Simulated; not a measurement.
Faces of hcp Tl in 1x1 cells, as slabs relaxed from ideal cuts; for each face the lowest of the symmetric, stoichiometric cuts and spin starts that were computed. The slabs keep the symmetry of their cuts; real faces may buckle, or reconstruct in larger cells. No spin-orbit coupling, no Hubbard U.

Computed with PBE (plane waves to 420 eV, PAW).

```
face     cell area (Å²)  outermost plane spacing of the ideal cut (Å)  γ unrelaxed (J/m²)  γ relaxed (J/m²)  work function, top face (eV)
-------  --------------  --------------------------------------------  ------------------  ----------------  ----------------------------
(0001)            11.09                                          2.83                0.28              0.28                          3.55
(10-10)           20.28                                          1.03                0.25              0.25                          3.52
(10-11)           23.12                                          0.45                0.28              0.28                          3.52
(10-12)           30.06                                          0.70                0.33              0.30                          3.51
(10-13)           38.97                                          0.27                0.33              0.30                          3.49
(11-20)           35.13                                          1.79                0.31              0.30                          3.58
(11-21)           36.84                                          0.85                0.32              0.30                          3.50
(11-22)           41.55                                          1.51                0.31              0.28                          3.51
(11-23)           48.39                                          0.65                0.34              0.30                          3.50
(20-21)           42.06                                          0.25                0.27              0.26                          3.55
(20-23)           52.47                                          0.20                0.30              0.28                          3.50
(21-30)           53.66                                          0.39                0.30              0.28                          3.55
(21-31)           54.80                                          0.19                0.32              0.30                          3.51
(21-32)           58.07                                          0.72                0.31                 …                          3.49
(21-33)           63.15                                          0.17                0.30              0.28                          3.51
(30-31)           61.85                                          0.51                0.27              0.26                          3.54
(30-32)           64.77                                          0.97                0.28              0.27                          3.51
(31-40)           73.13                                          0.57                0.29              0.27                          3.54
(31-41)           73.97                                          0.14                0.30              0.28                          3.52
```

### Question
Some entries are withheld; supply them.

### Answer

- (21-32), γ relaxed (J/m²): 0.29
